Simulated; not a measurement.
Cell A: AlN (wurtzite, P6₃mc), 4 atoms in the cell, k-point mesh 12×12×8 on the run's own vectors.
```xyz
4
Lattice="3.1298 0.0000 0.0000 -1.5649 2.7105 0.0000 0.0000 0.0000 5.0174" Properties=species:S:1:pos:R:3 pbc="T T T"
Al     1.5649     0.9035     2.5049
Al     0.0000     1.8070     5.0136
N      1.5649     0.9035     4.4191
N      0.0000     1.8070     1.9104
```

Cell B: Al2O3 (corundum, R-3c), 10 atoms in the cell, k-point mesh 8×8×8 on the run's own vectors.
```
Al2O3
1.0
   -2.40394     4.16375     0.00000
   -4.80788     0.00000     0.00000
   -2.40394     1.38792     4.37421
Al O
4 6
Cartesian
 -2.40394   1.38792   2.43353
 -7.21182   4.16375   1.94068
 -4.80788   2.77583   4.12779
 -4.80788   2.77583   0.24642
 -3.87588   1.38792   1.09355
 -5.73989   4.16375   3.28066
 -6.47585   2.66265   1.09355
 -3.13991   2.88901   3.28066
 -4.07191   4.27693   1.09355
 -5.54385   1.27473   3.28066
```

Cell C: Si3N4 (P6₃/m), 14 atoms in the cell, k-point mesh 12×6×6 on the run's own vectors.
```xyz
14
Lattice="0.0000 0.0000 2.9262 7.6622 0.0000 0.0000 -3.8311 6.6357 0.0000" Properties=species:S:1:pos:R:3 pbc="T T T"
Si    -1.3902     5.4740     2.1947
Si     5.2213     1.1617     0.7316
Si     2.2265     1.5330     0.7316
Si     1.6046     5.1027     2.1947
Si    -0.2144     2.6947     2.1947
Si     4.0455     3.9410     0.7316
N      0.0000     4.4238     2.1947
N      3.8311     2.2119     0.7316
N      4.8588     4.4459     2.1947
N     -1.0277     2.1897     0.7316
N     -1.4209     6.4308     0.7316
N      5.2520     0.2049     2.1947
N      1.3825     1.9849     2.1947
N      2.4486     4.6508     0.7316
```

Cell D: SiO2 (quartz, P3₁21), 9 atoms in the cell, k-point mesh 12×12×6 on the run's own vectors.
```yaml
crystal:
  lattice:
    - [5.01715, 0.00000, 0.00000]
    - [-2.50858, 4.34498, 0.00000]
    - [0.00000, 0.00000, 5.50651]
  atoms:
    - { symbol: Si, position: [0.52399, 0.52399, 0.00000] }
    - { symbol: Si, position: [0.47601, 0.00000, 0.33333] }
    - { symbol: Si, position: [0.00000, 0.47601, 0.66667] }
    - { symbol: O, position: [0.25672, 0.41435, 0.79380] }
    - { symbol: O, position: [0.58565, 0.84236, 0.12713] }
    - { symbol: O, position: [0.15764, 0.74328, 0.46046] }
    - { symbol: O, position: [0.41435, 0.25672, 0.20620] }
    - { symbol: O, position: [0.84236, 0.58565, 0.87287] }
    - { symbol: O, position: [0.74328, 0.15764, 0.53954] }
```

Plane-wave PAW calculations with the program, its PAW set soft_1, cutoff 420 eV. The structures are at rest with PBE. Neutral cells; Fermi-Dirac smearing of at most 0.05 eV in the solids, energies taken to zero width. No structure search was made; lower ones may exist. A dispersion term ran beside these levels; it doesn't touch the electrons. Gaps are highest filled to lowest empty Kohn-Sham level on the run's k-point mesh, states of defects and surfaces included; edges off the mesh make the true gap smaller, and under 0.08 eV counts as none; a gap is called direct where the least direct separation is within 0.02 eV of it.

Put the candidates in order of band gap (eV), highest first, for PBE.

B (5.86 (direct)), D (5.69 (indirect)), C (4.25 (indirect)), A (4.04 (direct))
